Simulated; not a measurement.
Start of a relaxation of SnSe2 on SnSe2 (SnSe2 octahedral (1T); facing atoms over hollows or bridges):

```yaml
crystal:
  lattice:
    - [3.82388, 0.00000, 0.00000]
    - [-1.91194, 3.31158, 0.00000]
    - [0.00000, 0.00000, 27.46000]
  atoms:
    - { symbol: Se, position: [0.66667, 0.33333, 0.32775] }
    - { symbol: Sn, position: [0.00000, 0.00000, 0.38565] }
    - { symbol: Se, position: [0.33333, 0.66667, 0.44355] }
    - { symbol: Se, position: [0.66667, 0.33333, 0.55645] }
    - { symbol: Sn, position: [0.33333, 0.66667, 0.61435] }
    - { symbol: Se, position: [0.00000, 0.00000, 0.67225] }
```

Computed with PBE+D3(BJ) (plane waves to 420 eV, PAW). Spin–orbit coupling is left out. Its k-point mesh 9×9×1, Fermi–Dirac width 0.01 eV. A dipole correction is on.

Held fixed: the whole cell; free forces relaxed under 0.012 eV/Å.

What does it relax into, and how much energy is released?

The energy falls by 0.014 eV, and the end has space group P3m1, which the start had and the run cannot lower; the largest move of an atom within the cell is 0.144 Å (Se4).

```yaml
crystal:
  lattice:
    - [3.82388, 0.00000, 0.00000]
    - [-1.91194, 3.31158, 0.00000]
    - [0.00000, 0.00000, 27.46000]
  atoms:
    - { symbol: Se, position: [0.66667, 0.33333, 0.33215] }
    - { symbol: Sn, position: [0.00000, 0.00000, 0.39044] }
    - { symbol: Se, position: [0.33333, 0.66667, 0.44878] }
    - { symbol: Se, position: [0.66667, 0.33333, 0.55119] }
    - { symbol: Sn, position: [0.33333, 0.66667, 0.60963] }
    - { symbol: Se, position: [0.00000, 0.00000, 0.66781] }
```
